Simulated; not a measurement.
## Response to strain in BN

Base system: BN in the zinc blende structure (space group F-43m, No. 216).

```yaml
crystal:
  lattice:
    - [0.00000, 1.81234, 1.81234]
    - [1.81234, 0.00000, 1.81234]
    - [1.81234, 1.81234, 0.00000]
  atoms:
    - { symbol: B, position: [0.00000, 0.00000, 0.00000] }
    - { symbol: N, position: [0.25000, 0.25000, 0.25000] }
```

Cartesian axes are those of the cell as printed.

Strains are applied to the cell and any free atomic positions relax; under biaxial strain the out-of-plane vector relaxes too.

Level of theory: PBE/PAW, without spin-orbit coupling.

| biaxial strain, plane normal [001], relaxed out of plane (%) | out-of-plane strain (%) |
|---|---|
| -3 | 1.28 |
| -2.5 | 1.07 |
| -2 | ? |
| -1.5 | 0.64 |
| -1 | 0.43 |
| -0.5 | 0.22 |
| 0 | 0.00 |

Question: Fit ε⊥ = −νε + γε² (strains in %) to the rows shown and predict the withheld row.

Answer: Least squares on the printed values gives ν = 0.43 (the biaxial Poisson response) and γ = -0.002 (largest residual 0.00 %); this predicts 0.86 %, and the run gives 0.86 %, in agreement.

Stability against distortions was not tested.
